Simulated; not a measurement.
Base system: YN in the rock salt structure (space group Fm-3m, No. 225).

```yaml
crystal:
  lattice:
    - [0.00000, 2.45292, 2.45292]
    - [2.45292, 0.00000, 2.45292]
    - [2.45292, 2.45292, 0.00000]
  atoms:
    - { symbol: Y, position: [0.00000, 0.00000, 0.00000] }
    - { symbol: N, position: [0.50000, 0.50000, 0.50000] }
```

Cartesian axes are those of the cell as printed.

Computed with plane-wave PAW DFT at the PBE level (unnamed code 420 eV), no spin-orbit coupling.

For the base:

```
Item                                  Result
---------------------  ---------------------
Valence-band top at Γ    0.00, 0.00, 0.00 eV
Valley order           X along ⟨100⟩ 0.21 eV
```

Now apply this change: uniaxial strain ε_zz = +3.00 %, all other strain components held at zero, atoms relaxed at fixed cell.

Problem. How does this affect the valence-band top at Γ?

Solution. The valence-band top at Γ (three highest levels, from the VBM) goes from 0.00, 0.00, 0.00 eV to 0.00, 0.00, -0.11 eV.

Problem. What happens to the valley order?

Solution. The valley order (the lowest conduction-band minima on the path, energy above the VBM, named in the base's zone) changes from X along ⟨100⟩ 0.21 eV to X along [100] 0.20 eV; X along [001] 0.28 eV.

The levels and masses belong to the bands next to the band gap. Whether these cells are dynamically stable was not tested.
